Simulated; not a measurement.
A structure of InSe on MoSe2 (MoSe2 trigonal-prismatic (1H); layers strained to one cell) off equilibrium:

```
CELL_PARAMETERS angstrom
     11.83443     0.00000     0.00000
     -5.91722    10.24892     0.00000
      0.00000     0.00000    29.92000
ATOMIC_POSITIONS crystal
  Se 0.20513 0.71795 0.30080
  Se 0.28205 0.48718 0.30080
  Se 0.51282 0.79487 0.30080
  Se 0.12821 0.94872 0.30080
  Se 0.35897 0.25641 0.30080
  Se 0.58974 0.56410 0.30080
  Se 0.82051 0.87180 0.30080
  Se 0.43590 0.02564 0.30080
  Se 0.66667 0.33333 0.30080
  Se 0.89744 0.64103 0.30080
  Se 0.74359 0.10256 0.30080
  Se 0.97436 0.41026 0.30080
  Se 0.05128 0.17949 0.30080
  Mo 0.25641 0.89744 0.35662
  Mo 0.33333 0.66667 0.35662
  Mo 0.56410 0.97436 0.35662
  Mo 0.17949 0.12820 0.35662
  Mo 0.41026 0.43590 0.35662
  Mo 0.64103 0.74359 0.35662
  Mo 0.87180 0.05128 0.35662
  Mo 0.48718 0.20513 0.35662
  Mo 0.71795 0.51282 0.35662
  Mo 0.94872 0.82051 0.35662
  Mo 0.79487 0.28205 0.35662
  Mo 0.02564 0.58974 0.35662
  Mo 0.10256 0.35897 0.35662
  Se 0.20513 0.71795 0.41243
  Se 0.28205 0.48718 0.41243
  Se 0.51282 0.79487 0.41243
  Se 0.12821 0.94872 0.41243
  Se 0.35897 0.25641 0.41243
  Se 0.58974 0.56410 0.41243
  Se 0.82051 0.87180 0.41243
  Se 0.43590 0.02564 0.41243
  Se 0.66667 0.33333 0.41243
  Se 0.89744 0.64103 0.41243
  Se 0.74359 0.10256 0.41243
  Se 0.97436 0.41026 0.41243
  Se 0.05128 0.17949 0.41243
  Se 0.33333 0.33333 0.51939
  Se 0.33333 0.66667 0.51939
  Se 0.33333 0.00000 0.51939
  Se 0.66667 0.33333 0.51939
  Se 0.66667 0.66667 0.51939
  Se 0.66667 0.00000 0.51939
  Se 0.00000 0.33333 0.51939
  Se 0.00000 0.66667 0.51939
  Se 0.00000 0.00000 0.51939
  In 0.22222 0.44444 0.56217
  In 0.22222 0.77778 0.56217
  In 0.22222 0.11111 0.56217
  In 0.55556 0.44444 0.56217
  In 0.55556 0.77778 0.56217
  In 0.55556 0.11111 0.56217
  In 0.88889 0.44444 0.56217
  In 0.88889 0.77778 0.56217
  In 0.88889 0.11111 0.56217
  In 0.22222 0.44444 0.65642
  In 0.22222 0.77778 0.65642
  In 0.22222 0.11111 0.65642
  In 0.55556 0.44444 0.65642
  In 0.55556 0.77778 0.65642
  In 0.55556 0.11111 0.65642
  In 0.88889 0.44444 0.65642
  In 0.88889 0.77778 0.65642
  In 0.88889 0.11111 0.65642
  Se 0.33333 0.33333 0.69920
  Se 0.33333 0.66667 0.69920
  Se 0.33333 0.00000 0.69920
  Se 0.66667 0.33333 0.69920
  Se 0.66667 0.66667 0.69920
  Se 0.66667 0.00000 0.69920
  Se 0.00000 0.33333 0.69920
  Se 0.00000 0.66667 0.69920
  Se 0.00000 0.00000 0.69920
```

All values below come from PBE+D3(BJ) (plane waves to 420 eV, PAW). No spin–orbit coupling; the runs are not spin-polarised. Its k-point mesh 3×3×1, Fermi–Dirac width 0.01 eV. A dipole correction is on.

Question: What forces act on the atoms (eV/Å, in the order given)?

Answer: 
| atom | Fx | Fy | Fz |
|---|---|---|---|
| Se1 | 0.000 | 0.001 | -0.077 |
| Se2 | -0.001 | 0.000 | -0.077 |
| Se3 | 0.001 | 0.000 | -0.077 |
| Se4 | 0.000 | 0.001 | -0.080 |
| Se5 | 0.001 | 0.000 | -0.079 |
| Se6 | 0.002 | -0.002 | -0.078 |
| Se7 | 0.001 | -0.001 | -0.080 |
| Se8 | 0.001 | 0.003 | -0.078 |
| Se9 | 0.000 | 0.000 | -0.079 |
| Se10 | -0.001 | -0.001 | -0.079 |
| Se11 | 0.000 | 0.001 | -0.079 |
| Se12 | -0.003 | -0.001 | -0.078 |
| Se13 | -0.001 | 0.000 | -0.080 |
| Mo14 | 0.007 | 0.016 | 0.040 |
| Mo15 | 0.000 | 0.000 | 0.049 |
| Mo16 | 0.028 | 0.020 | 0.013 |
| Mo17 | 0.004 | -0.007 | 0.043 |
| Mo18 | 0.003 | -0.034 | 0.013 |
| Mo19 | 0.010 | -0.014 | 0.040 |
| Mo20 | 0.004 | 0.007 | 0.043 |
| Mo21 | 0.020 | -0.002 | -0.035 |
| Mo22 | -0.011 | -0.017 | -0.035 |
| Mo23 | -0.008 | 0.000 | 0.043 |
| Mo24 | -0.009 | 0.018 | -0.035 |
| Mo25 | -0.031 | 0.014 | 0.013 |
| Mo26 | -0.017 | -0.002 | 0.040 |
| Se27 | 0.000 | 0.015 | 0.114 |
| Se28 | -0.013 | -0.007 | 0.114 |
| Se29 | 0.013 | -0.008 | 0.114 |
| Se30 | 0.030 | -0.013 | 0.100 |
| Se31 | 0.063 | -0.059 | -0.060 |
| Se32 | -0.043 | -0.096 | -0.054 |
| Se33 | -0.026 | -0.019 | 0.100 |
| Se34 | 0.104 | 0.011 | -0.054 |
| Se35 | 0.000 | 0.000 | -0.327 |
| Se36 | -0.082 | -0.025 | -0.060 |
| Se37 | 0.020 | 0.084 | -0.060 |
| Se38 | -0.062 | 0.085 | -0.054 |
| Se39 | -0.004 | 0.033 | 0.100 |
| Se40 | -0.062 | 0.069 | -0.348 |
| Se41 | 0.000 | 0.000 | -0.428 |
| Se42 | -0.076 | -0.006 | -0.348 |
| Se43 | 0.000 | 0.000 | -0.147 |
| Se44 | 0.033 | 0.069 | -0.348 |
| Se45 | -0.028 | -0.088 | -0.348 |
| Se46 | 0.043 | -0.063 | -0.348 |
| Se47 | 0.091 | 0.020 | -0.348 |
| Se48 | 0.000 | 0.000 | -0.442 |
| In49 | 0.016 | 0.006 | 0.572 |
| In50 | -0.003 | -0.017 | 0.572 |
| In51 | 0.001 | -0.018 | 0.557 |
| In52 | -0.011 | 0.008 | 0.578 |
| In53 | -0.013 | 0.011 | 0.572 |
| In54 | -0.001 | -0.013 | 0.578 |
| In55 | 0.012 | 0.005 | 0.578 |
| In56 | -0.016 | 0.008 | 0.557 |
| In57 | 0.015 | 0.009 | 0.557 |
| In58 | -0.003 | 0.008 | -0.567 |
| In59 | 0.009 | -0.002 | -0.567 |
| In60 | -0.003 | 0.005 | -0.558 |
| In61 | -0.006 | 0.007 | -0.557 |
| In62 | -0.006 | -0.007 | -0.567 |
| In63 | -0.003 | -0.009 | -0.557 |
| In64 | 0.009 | 0.002 | -0.557 |
| In65 | 0.006 | 0.000 | -0.558 |
| In66 | -0.003 | -0.005 | -0.558 |
| Se67 | 0.002 | -0.001 | 0.427 |
| Se68 | 0.000 | 0.000 | 0.436 |
| Se69 | -0.004 | 0.006 | 0.427 |
| Se70 | 0.000 | 0.000 | 0.418 |
| Se71 | 0.007 | 0.001 | 0.427 |
| Se72 | 0.000 | 0.003 | 0.427 |
| Se73 | -0.003 | -0.006 | 0.427 |
| Se74 | -0.002 | -0.001 | 0.427 |
| Se75 | 0.000 | 0.000 | 0.426 |
